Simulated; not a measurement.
Structure of amorphous Si$_{30}$N$_{40}$Co (periodic cell):

```yaml
crystal:
  lattice:
    - [9.28230, 0.00000, 0.00000]
    - [0.00000, 9.28230, 0.00000]
    - [0.00000, 0.00000, 9.28230]
  atoms:
    - { symbol: Si, position: [0.81428, 0.13211, 0.57122] }
    - { symbol: Si, position: [0.90450, 0.63564, 0.82092] }
    - { symbol: Si, position: [0.25214, 0.32714, 0.93387] }
    - { symbol: Si, position: [0.72307, 0.52795, 0.05393] }
    - { symbol: Si, position: [0.15971, 0.61552, 0.65976] }
    - { symbol: Si, position: [0.30200, 0.06721, 0.47479] }
    - { symbol: Si, position: [0.36259, 0.85900, 0.21162] }
    - { symbol: Si, position: [0.73452, 0.12571, 0.86356] }
    - { symbol: Si, position: [0.99861, 0.67409, 0.39571] }
    - { symbol: Si, position: [0.89143, 0.37332, 0.32950] }
    - { symbol: Si, position: [0.05840, 0.92062, 0.60610] }
    - { symbol: Si, position: [0.17417, 0.44042, 0.19199] }
    - { symbol: Si, position: [0.29624, 0.66801, 0.96201] }
    - { symbol: Si, position: [0.33686, 0.87316, 0.79278] }
    - { symbol: Si, position: [0.70737, 0.56607, 0.54571] }
    - { symbol: Si, position: [0.94384, 0.36562, 0.81630] }
    - { symbol: Si, position: [0.97347, 0.02476, 0.36501] }
    - { symbol: Si, position: [0.73741, 0.85046, 0.57641] }
    - { symbol: Si, position: [0.60302, 0.83632, 0.00399] }
    - { symbol: Si, position: [0.50821, 0.10748, 0.65312] }
    - { symbol: Si, position: [0.40990, 0.41678, 0.61968] }
    - { symbol: Si, position: [0.98470, 0.19515, 0.06918] }
    - { symbol: Si, position: [0.04847, 0.82689, 0.11842] }
    - { symbol: Si, position: [0.58911, 0.66088, 0.30523] }
    - { symbol: Si, position: [0.67161, 0.28997, 0.11921] }
    - { symbol: Si, position: [0.92770, 0.91871, 0.90660] }
    - { symbol: Si, position: [0.30044, 0.57615, 0.37365] }
    - { symbol: Si, position: [0.54291, 0.36909, 0.83371] }
    - { symbol: Si, position: [0.42516, 0.10599, 0.15557] }
    - { symbol: Si, position: [0.48430, 0.33757, 0.35211] }
    - { symbol: N, position: [0.46457, 0.76600, 0.89644] }
    - { symbol: N, position: [0.97561, 0.83520, 0.28933] }
    - { symbol: N, position: [0.67130, 0.73501, 0.45235] }
    - { symbol: N, position: [0.05360, 0.96402, 0.78109] }
    - { symbol: N, position: [0.31526, 0.17723, 0.02703] }
    - { symbol: N, position: [0.23211, 0.79986, 0.08886] }
    - { symbol: N, position: [0.50712, 0.94150, 0.12082] }
    - { symbol: N, position: [0.03503, 0.31650, 0.20737] }
    - { symbol: N, position: [0.56467, 0.18146, 0.81503] }
    - { symbol: N, position: [0.02594, 0.51270, 0.73297] }
    - { symbol: N, position: [0.88329, 0.52624, 0.44464] }
    - { symbol: N, position: [0.78694, 0.70464, 0.68902] }
    - { symbol: N, position: [0.79835, 0.19568, 0.02505] }
    - { symbol: N, position: [0.57829, 0.49074, 0.40029] }
    - { symbol: N, position: [0.76856, 0.42212, 0.19951] }
    - { symbol: N, position: [0.32756, 0.40851, 0.29224] }
    - { symbol: N, position: [0.65800, 0.02537, 0.59273] }
    - { symbol: N, position: [0.23267, 0.71424, 0.79363] }
    - { symbol: N, position: [0.84559, 0.21805, 0.73374] }
    - { symbol: N, position: [0.66096, 0.69133, 0.12160] }
    - { symbol: N, position: [0.58841, 0.46025, 0.67204] }
    - { symbol: N, position: [0.07102, 0.27276, 0.91663] }
    - { symbol: N, position: [0.88999, 0.95628, 0.53285] }
    - { symbol: N, position: [0.86247, 0.20535, 0.41039] }
    - { symbol: N, position: [0.95644, 0.74703, 0.96887] }
    - { symbol: N, position: [0.12975, 0.58854, 0.29624] }
    - { symbol: N, position: [0.42509, 0.23540, 0.51861] }
    - { symbol: N, position: [0.73973, 0.93963, 0.90089] }
    - { symbol: N, position: [0.35776, 0.37132, 0.78966] }
    - { symbol: N, position: [0.12305, 0.05219, 0.48917] }
    - { symbol: N, position: [0.40997, 0.71187, 0.30894] }
    - { symbol: N, position: [0.23951, 0.49607, 0.02261] }
    - { symbol: N, position: [0.01754, 0.00822, 0.05481] }
    - { symbol: N, position: [0.58149, 0.41100, 0.00582] }
    - { symbol: N, position: [0.29132, 0.53775, 0.55363] }
    - { symbol: N, position: [0.33078, 0.02208, 0.29898] }
    - { symbol: N, position: [0.83327, 0.49199, 0.90896] }
    - { symbol: N, position: [0.55372, 0.21334, 0.23530] }
    - { symbol: N, position: [0.37259, 0.98028, 0.63433] }
    - { symbol: N, position: [0.08649, 0.74435, 0.54740] }
    - { symbol: Co, position: [0.19836, 0.03085, 0.92269] }
```

Methods: PBE, scalar-relativistic without spin-orbit coupling; r2SCAN, scalar-relativistic without spin-orbit coupling; HSE06, scalar-relativistic without spin-orbit coupling. Neutral PBE cell, which sets geometry, pressure and energy: sampling: a 2×2×2 Γ-centred mesh; Fermi-Dirac width 0.01 eV; collinear spin, started from moments on atoms; no Hubbard U, moments started parallel, and no other order was tried. In the spin-polarised cell the level spacing at the Fermi energy can part levels of unlike spin. Exact exchange is cut at the faces of this 9 Å cell, which leaves hybrid gaps a finite-size error.

A CHGNet melt-quench gave the starting glass, which DFT then relaxed. N atoms were pushed apart during the dynamics, to hinder bonds among them. The hot cell started wider than the set density and was brought back towards it in steps. It is the lowest in DFT energy of 2 quenches. It is a model cell: composition and starting density were chosen by hand, and all elements were melted together. No dispersion term was used. Cooling ran many orders faster than in experiment, which tends to leave more defects and strain. Values belong to this one cell and scatter from quench to quench. The volume was held where the preparation left it. Cycles of charging lowered its energy after that relaxation.

Give the pressure, the energy against reference phases and the spacing of the highest filled and lowest empty levels.


The pressure on a 2×2×2 Γ-centred mesh comes out as 1.27 GPa. The largest force and stress component on that mesh (the relaxation ran on the zone centre alone) comes out as 0.17 eV/Å and 5.6 GPa and the energy relative to beta Si3N4 + hcp Co, ferromagnetic (lowest mix at this level among the phases computed, not always the ambient ones) comes out as 0.385 eV/atom. The level spacing at the Fermi energy on a 2×2×2 Γ-centred mesh (PBE) comes out as 0.28 eV and the level spacing at the Fermi energy at the zone centre (PBE) comes out as 0.53 eV. The level spacing at the Fermi energy at the zone centre (r2SCAN) comes out as 0.83 eV and the level spacing at the Fermi energy at the zone centre (HSE06) is 1.38 eV. The distance between the nearest levels spread over more than a fifth of the atoms or a third of the atoms of their main element (six at least) (PBE, zone centre) is 2.20 eV and the net moment comes out as 1.00 μB (unpaired spins of both signs, a broken-symmetry state).

At PBE and the zone centre, how localised are the states just below and above the Fermi level (participation number: the atoms over which a state spreads)?

The highest filled state is spread over 7.5 atoms' worth, largest on Si17, with weights by element (charge in smoothed Voronoi cells) Si 0.43, N 0.41, Co 0.15. The lowest empty state is spread over 3.0 atoms' worth, largest on Co71, with weights by element (charge in smoothed Voronoi cells) Co 0.57, N 0.24, Si 0.19.

At PBE the levels at both edges of the gap are localised (band-tail or defect states), and the nearest spread-out levels lie 2.2 eV apart at the zone centre. The spacing at the Fermi energy (0.28 eV on the mesh, 0.53 eV at the zone centre) is comparable to the bands' dispersion over the mesh, so it is a value of this cell and mesh.

Neighbours within Si-Si 2.60 Å, Si-N 2.14 Å, Si-Co 2.61 Å, N-N 1.70 Å, N-Co 2.36 Å, Co-Co 2.77 Å count as bonded. Two cations that share two anions don't count as bonded, nor two that share one unless they lie closer than Si-Si 2.38 Å, Si-Co 2.54 Å, Co-Co 2.70 Å.

Added carriers, by PBE, scalar-relativistic without spin-orbit coupling on the zone centre alone. Charged cells keep the cell fixed and stand in a uniform background, with no image correction, at a width of 0.01 eV; where the count is odd the moment is locked at 1 μB, unless the neutral cell bore moments. Each starts from the undistorted neutral geometry alone. PBE's self-interaction favours spread-out carriers, so it can miss traps that a hybrid finds.

What happens at PBE when the cell takes an extra electron and the atoms relax?

Relaxation lowers the charged cell by 0.46 eV. The largest moves are N54 0.39 Å, Si22 0.36 Å, Co71 0.27 Å, Si17 0.21 Å. The neutral cell had unpaired spins already, so no single level is told as the carrier's. Bonds broken: Si17-N54. Bonds formed: N52-Co71. Made neutral again at that geometry, the cell lies +0.90 eV from the neutral start.

What happens at PBE when the cell takes a hole and the atoms relax?

Relaxation lowers the charged cell by 0.48 eV. The largest moves are N54 0.19 Å, Si17 0.16 Å, N53 0.10 Å, Si22 0.08 Å. The neutral cell had unpaired spins already, so no single level is told as the carrier's. No bond crosses its cut-off with a change of over 0.15 Å (metal-metal contacts aside). Made neutral again at that geometry, the cell lies +0.29 eV from the neutral start.
